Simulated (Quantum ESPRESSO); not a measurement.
Worked example: self-consistent single point of MgSe (Fm-3m, 2 atoms in the cell) in Quantum ESPRESSO.

Computed with PBE, PseudoDojo standard norm-conserving (PBE) pseudopotentials (plane waves; Quantum ESPRESSO).

The change in words: lattice scaled by 0.98. Reference geometry:
```yaml
crystal:
  lattice:
    - [0.00000, 2.70256, 2.70256]
    - [2.70256, 0.00000, 2.70256]
    - [2.70256, 2.70256, 0.00000]
  atoms:
    - { symbol: Mg, position: [0.00000, 0.00000, 0.00000] }
    - { symbol: Se, position: [0.50000, 0.50000, 0.50000] }
```

Reference input (self-consistent single point, DFT, PBE, plane waves, PseudoDojo standard norm-conserving (PBE) pseudopotentials): ecutwfc = 90 Ry; occupations = fixed; potentials = {Mg: Mg.upf, Se: Se.upf}; K_POINTS = automatic 9 9 9 0 0 0; nbnd = 15; conv_thr = 1e-08 Ry. This run's input differs from it in these lines:

```diff
@@ -23,8 +23,8 @@
 CELL_PARAMETERS angstrom
-   0.00000000     2.70256100     2.70256100
-   2.70256100     0.00000000     2.70256100
-   2.70256100     2.70256100     0.00000000
+   0.00000000     2.64851000     2.64851000
+   2.64851000     0.00000000     2.64851000
+   2.64851000     2.64851000     0.00000000
 ATOMIC_POSITIONS bohr
 Mg    0.00000000    0.00000000    0.00000000
-Se    5.10710012    5.10710012    5.10710012
+Se    5.00495854    5.00495854    5.00495854
 K_POINTS automatic
```

The program printed (abridged):

```
     Self-consistent Calculation

     iteration #  1     ecut=    90.00 Ry     beta= 0.70

     Threshold (ethr) on eigenvalues was too large:
     Diagonalizing with lowered threshold

     total energy              =    -361.42361335 Ry
     estimated scf accuracy    <       0.05982572 Ry

     iteration #  2     ecut=    90.00 Ry     beta= 0.70

     total energy              =    -361.43680836 Ry
     estimated scf accuracy    <       0.00574866 Ry

     iteration #  3     ecut=    90.00 Ry     beta= 0.70

     total energy              =    -361.43796471 Ry
     estimated scf accuracy    <       0.00017911 Ry

   [... 2 blocks of this kind left out ...]

     iteration #  6     ecut=    90.00 Ry     beta= 0.70

     total energy              =    -361.43798987 Ry
     estimated scf accuracy    <       0.00000002 Ry

     iteration #  7     ecut=    90.00 Ry     beta= 0.70
     End of self-consistent calculation

     highest occupied, lowest unoccupied level (ev):     9.2669   11.3570

!    total energy              =    -361.43798988 Ry
     estimated scf accuracy    <          4.8E-09 Ry

     convergence has been achieved in   7 iterations

     Forces acting on atoms (cartesian axes, Ry/au):

     atom    1 type  1   force =     0.00000000   -0.00000000    0.00000000
     atom    2 type  2   force =     0.00000000    0.00000000    0.00000000

     Total force =     0.000000     Total SCF correction =     0.000000

          total   stress  (Ry/bohr**3)                   (kbar)     P=       91.49
   0.00062191   0.00000000   0.00000000           91.49        0.00        0.00
   0.00000000   0.00062191   0.00000000            0.00       91.49        0.00
   0.00000000   0.00000000   0.00062191            0.00        0.00       91.49

   JOB DONE.
```

The run converged in 7 iterations. Against the reference run the free energy rises by 46.5 meV/atom, the pressure goes from 3.93 to 9.15 GPa and the gap on the mesh goes from 1.988 to 2.090 eV. The 9 9 9 mesh holds Γ but not the zone-boundary point X, where the conduction band has a low valley, so the true gap can be smaller and its change under compression can differ, even in sign.

The starting cell comes from a database of computed structures (which also holds hypothetical and non-ambient phases and stackings), without a prior relaxation at this level. Its lattice was rescaled by a random factor within 2.5 % of one. For this run, on top of that: lattice scaled by 0.98. With a pressure of about 9 GPa the cell is away from its equilibrium volume at this level.

Cost on one core of a shared machine: roughly 16 s.
